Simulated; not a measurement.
A periodic model of molten Mo30N15: The frame is taken from the liquid, at a set temperature of 3300 K (mean kinetic temperature of the stretch 3554 K), run with the CHGNet potential and a short-range wall. N atoms were pushed apart under 1.9 Å during the dynamics, to hinder bonds among them. The volume is set by the preparation, not predicted. It is a model cell: composition and starting density were chosen by hand, and all elements were melted together. Formal charges leave 135 electrons over. Levels lie close to the Fermi energy in this frame, and no moments were tried. The stretch lasted under a few ps.

```yaml
crystal:
  lattice:
    - [8.58096, 0.00000, 0.00000]
    - [0.00000, 8.58096, 0.00000]
    - [0.00000, 0.00000, 8.58096]
  atoms:
    - { symbol: Mo, position: [0.24356, 0.25159, 0.36173] }
    - { symbol: Mo, position: [0.44979, 0.47772, 0.61609] }
    - { symbol: Mo, position: [0.53613, 0.63817, 0.34726] }
    - { symbol: Mo, position: [0.25877, 0.82987, 0.30747] }
    - { symbol: Mo, position: [0.53603, 0.86440, 0.55892] }
    - { symbol: Mo, position: [0.69976, 0.14019, 0.06560] }
    - { symbol: Mo, position: [0.11623, 0.69023, 0.06380] }
    - { symbol: Mo, position: [0.44963, 0.15839, 0.61652] }
    - { symbol: Mo, position: [0.75604, 0.82139, 0.19159] }
    - { symbol: Mo, position: [0.28951, 0.29705, 0.11048] }
    - { symbol: Mo, position: [0.02334, 0.11514, 0.27489] }
    - { symbol: Mo, position: [0.56027, 0.37247, 0.92460] }
    - { symbol: Mo, position: [0.90419, 0.87416, 0.85347] }
    - { symbol: Mo, position: [0.80891, 0.08013, 0.55780] }
    - { symbol: Mo, position: [0.99341, 0.45731, 0.24976] }
    - { symbol: Mo, position: [0.22218, 0.57400, 0.50724] }
    - { symbol: Mo, position: [0.23901, 0.41426, 0.82290] }
    - { symbol: Mo, position: [0.48420, 0.98076, 0.24756] }
    - { symbol: Mo, position: [0.78649, 0.58979, 0.56503] }
    - { symbol: Mo, position: [0.87828, 0.40048, 0.87247] }
    - { symbol: Mo, position: [0.21687, 0.76358, 0.74405] }
    - { symbol: Mo, position: [0.68565, 0.52592, 0.16644] }
    - { symbol: Mo, position: [0.40481, 0.69244, 0.03470] }
    - { symbol: Mo, position: [0.19123, 0.07127, 0.63698] }
    - { symbol: Mo, position: [0.03388, 0.38289, 0.58934] }
    - { symbol: Mo, position: [0.94860, 0.81987, 0.44846] }
    - { symbol: Mo, position: [0.25188, 0.98666, 0.99094] }
    - { symbol: Mo, position: [0.53106, 0.98147, 0.89536] }
    - { symbol: Mo, position: [0.59986, 0.27154, 0.32066] }
    - { symbol: Mo, position: [0.03081, 0.17263, 0.93203] }
    - { symbol: N, position: [0.07957, 0.46383, 0.95350] }
    - { symbol: N, position: [0.43193, 0.17235, 0.99644] }
    - { symbol: N, position: [0.28453, 0.04672, 0.23531] }
    - { symbol: N, position: [0.66487, 0.00225, 0.69363] }
    - { symbol: N, position: [0.37436, 0.60020, 0.81646] }
    - { symbol: N, position: [0.60337, 0.67193, 0.57458] }
    - { symbol: N, position: [0.47051, 0.47704, 0.11996] }
    - { symbol: N, position: [0.89785, 0.98609, 0.12755] }
    - { symbol: N, position: [0.81817, 0.71357, 0.00688] }
    - { symbol: N, position: [0.66039, 0.48655, 0.74962] }
    - { symbol: N, position: [0.16237, 0.79904, 0.51206] }
    - { symbol: N, position: [0.15967, 0.60134, 0.27614] }
    - { symbol: N, position: [0.80222, 0.28082, 0.41497] }
    - { symbol: N, position: [0.81612, 0.61719, 0.33195] }
    - { symbol: N, position: [0.87009, 0.76840, 0.68311] }
```

Method: PBE, scalar-relativistic without spin-orbit coupling (plane waves to 420 eV, PAW). Sampling: one k-point at (1/4, 1/4, 1/4); Fermi-Dirac width 0.1 eV; no spin polarisation, though the count of electrons is odd. One k-point is coarse where levels lie close to the Fermi energy, as here: forces can move by some tenths of an eV/Å on a denser mesh.

Q: What static pressure (without the ions' kinetic part) does the frame have on this sampling and cutoff?

A: 5.95 GPa

Q: What forces act on the atoms?

A: 
```json
[
 {"atom": "Mo1", "Fx": "2.61", "Fy": "1.01", "Fz": "4.42"},
 {"atom": "Mo2", "Fx": "3.59", "Fy": "-1.02", "Fz": "0.10"},
 {"atom": "Mo3", "Fx": "-3.90", "Fy": "0.70", "Fz": "0.72"},
 {"atom": "Mo4", "Fx": "-2.46", "Fy": "-2.27", "Fz": "-0.57"},
 {"atom": "Mo5", "Fx": "-2.66", "Fy": "4.07", "Fz": "-0.95"},
 {"atom": "Mo6", "Fx": "1.81", "Fy": "0.01", "Fz": "0.31"},
 {"atom": "Mo7", "Fx": "-0.68", "Fy": "0.04", "Fz": "-1.05"},
 {"atom": "Mo8", "Fx": "1.09", "Fy": "1.42", "Fz": "0.07"},
 {"atom": "Mo9", "Fx": "0.69", "Fy": "0.91", "Fz": "-0.51"},
 {"atom": "Mo10", "Fx": "-0.63", "Fy": "2.90", "Fz": "-1.77"},
 {"atom": "Mo11", "Fx": "-2.32", "Fy": "-1.06", "Fz": "0.29"},
 {"atom": "Mo12", "Fx": "-0.68", "Fy": "-0.44", "Fz": "-1.85"},
 {"atom": "Mo13", "Fx": "0.79", "Fy": "0.68", "Fz": "3.91"},
 {"atom": "Mo14", "Fx": "1.78", "Fy": "1.79", "Fz": "-2.48"},
 {"atom": "Mo15", "Fx": "0.00", "Fy": "-2.04", "Fz": "1.28"},
 {"atom": "Mo16", "Fx": "-1.82", "Fy": "0.04", "Fz": "-2.56"},
 {"atom": "Mo17", "Fx": "-0.24", "Fy": "-1.01", "Fz": "-2.95"},
 {"atom": "Mo18", "Fx": "5.55", "Fy": "-0.11", "Fz": "0.72"},
 {"atom": "Mo19", "Fx": "6.61", "Fy": "-4.51", "Fz": "1.11"},
 {"atom": "Mo20", "Fx": "-1.55", "Fy": "0.80", "Fz": "-0.71"},
 {"atom": "Mo21", "Fx": "0.98", "Fy": "0.29", "Fz": "1.50"},
 {"atom": "Mo22", "Fx": "4.16", "Fy": "-1.34", "Fz": "-5.62"},
 {"atom": "Mo23", "Fx": "0.88", "Fy": "0.25", "Fz": "-1.48"},
 {"atom": "Mo24", "Fx": "-1.09", "Fy": "-0.38", "Fz": "0.21"},
 {"atom": "Mo25", "Fx": "-1.52", "Fy": "-3.79", "Fz": "0.21"},
 {"atom": "Mo26", "Fx": "-1.76", "Fy": "1.19", "Fz": "0.80"},
 {"atom": "Mo27", "Fx": "-1.03", "Fy": "0.22", "Fz": "0.31"},
 {"atom": "Mo28", "Fx": "0.59", "Fy": "0.02", "Fz": "-0.71"},
 {"atom": "Mo29", "Fx": "1.15", "Fy": "-0.06", "Fz": "1.56"},
 {"atom": "Mo30", "Fx": "-1.91", "Fy": "-0.67", "Fz": "-0.21"},
 {"atom": "N31", "Fx": "-2.03", "Fy": "1.21", "Fz": "3.81"},
 {"atom": "N32", "Fx": "2.25", "Fy": "-1.29", "Fz": "-1.03"},
 {"atom": "N33", "Fx": "-5.04", "Fy": "1.47", "Fz": "-0.93"},
 {"atom": "N34", "Fx": "-2.26", "Fy": "-0.44", "Fz": "1.68"},
 {"atom": "N35", "Fx": "0.67", "Fy": "0.53", "Fz": "0.19"},
 {"atom": "N36", "Fx": "-5.78", "Fy": "0.14", "Fz": "0.38"},
 {"atom": "N37", "Fx": "-2.10", "Fy": "-0.63", "Fz": "0.73"},
 {"atom": "N38", "Fx": "0.68", "Fy": "2.65", "Fz": "-1.46"},
 {"atom": "N39", "Fx": "0.49", "Fy": "-0.38", "Fz": "-0.56"},
 {"atom": "N40", "Fx": "1.59", "Fy": "-2.42", "Fz": "1.80"},
 {"atom": "N41", "Fx": "0.59", "Fy": "2.02", "Fz": "2.43"},
 {"atom": "N42", "Fx": "-0.10", "Fy": "0.37", "Fz": "0.05"},
 {"atom": "N43", "Fx": "1.32", "Fy": "-0.54", "Fz": "0.84"},
 {"atom": "N44", "Fx": "1.01", "Fy": "1.46", "Fz": "1.17"},
 {"atom": "N45", "Fx": "0.69", "Fy": "-1.79", "Fz": "-3.21"}
]
```
(forces in eV/Å)
